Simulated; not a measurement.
**GaP: response to strain**

Take GaP in the zinc blende structure (space group F-43m, No. 216) as the base.

```
CELL_PARAMETERS angstrom
      0.00000     2.71928     2.71928
      2.71928     0.00000     2.71928
      2.71928     2.71928     0.00000
ATOMIC_POSITIONS crystal
  Ga 0.00000 0.00000 0.00000
  P  0.25000 0.25000 0.25000
```

Cartesian axes are those of the cell as printed.

Strains are applied to the cell and any free atomic positions relax.

The values are results of DFT with PBEsol, PAW potentials and a 420 eV plane-wave cutoff, no SOC, not measurements.

Notes on the quantities. energy relative to the base: free energy F.

```tsv
variant	energy relative to the base	electron mass	gap character
base	0 meV/atom	1.2 mₑ along k, 0.23 mₑ across (off the special points)	indirect, Γ → Γ–X (87 % along)
uniaxial strain ε_zz = −3.00 %	+7.8 meV/atom	1.1 mₑ along k, 0.23 mₑ across (off the special points)	indirect, Γ → Γ–M (87 % along)
uniaxial strain ε_zz = −2.50 %	+5.4 meV/atom	1.0 mₑ along k, 0.22 mₑ across (off the special points)	indirect, Γ → Γ–M (87 % along)
uniaxial strain ε_zz = −2.00 %	+3.4 meV/atom	1.1 mₑ along k, 0.22 mₑ across (off the special points)	indirect, Γ → Γ–M (87 % along)
uniaxial strain ε_zz = −1.50 %	+1.9 meV/atom	1.1 mₑ along k, 0.22 mₑ across (off the special points)	indirect, Γ → Γ–M (87 % along)
uniaxial strain ε_zz = −0.50 %	+0.2 meV/atom	1.1 mₑ along k, 0.23 mₑ across (off the special points)	indirect, Γ → Γ–M (87 % along)
uniaxial strain ε_zz = +1.50 %	+1.9 meV/atom	1.1 mₑ along k, 0.23 mₑ across (off the special points)	indirect, Γ → Γ–X (87 % along)
uniaxial strain ε_zz = +2.00 %	+3.3 meV/atom	1.0 mₑ along k, 0.23 mₑ across (off the special points)	indirect, Γ → Γ–X (87 % along)
uniaxial strain ε_zz = +2.50 %	+5.2 meV/atom	1.1 mₑ along k, 0.23 mₑ across (off the special points)	indirect, Γ → Γ–X (87 % along)
uniaxial strain ε_zz = +3.00 %	+7.4 meV/atom	1.0 mₑ along k, 0.23 mₑ across (off the special points)	indirect, Γ → Γ–X (87 % along)
```

Effective masses come from finite differences of ±0.01 Å⁻¹. Along k means along the line from Γ to the band edge. The mass along k scatters between 1.0 and 1.2 mₑ with no steady trend, so its small changes from row to row are numerical scatter and not a response to strain. Stability against distortions was not tested. Labels are those of the standard path for the cell's own space group: in the strained cells Γ–M runs along z and Γ–X lies in the plane across it, while in the cubic base both directions are Γ–X.
